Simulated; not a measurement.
Results of LDA (PAW) for CoSn (P6/mmm, No. 191).

Settings: plane-wave cutoff 520 eV, 12×12×16 k mesh (along the axes of the cell as run), Fermi–Dirac smearing of 0.043 eV, no spin polarisation, scalar-relativistic PAW data made under PBE.

Computed at the level's own relaxed cell.

Hill averages of the elastic tensor: K = 157.4 GPa, G = 85.5 GPa. Volume 15.928 Å³/atom, mean atomic mass 88.822 u.

Task: Work out the density, the sound velocities of a polycrystal and the elastic Debye temperature, and Pugh's ratio at this level.

Result: ρ = 1.66054 × 88.822/15.928 = 9.260 g/cm³. v_l = √[(K + 4G/3)/ρ] = 5.414 km/s and v_t = √(G/ρ) = 3.039 km/s. The mean follows from 3/v_m³ = 1/v_l³ + 2/v_t³: v_m = 3.382 km/s. Θ_D = (ħ/k_B) v_m (6π²/V)^(1/3) = 76.38 K Å s/km × 3.382 × 1.5492 Å⁻¹ = 400 K, counting all atoms of the cell. K/G = 1.84, to be set beside Pugh's rough bound of 1.75 between brittle and ductile metals.

Note: the volume lies 7 % below that of the published cell.
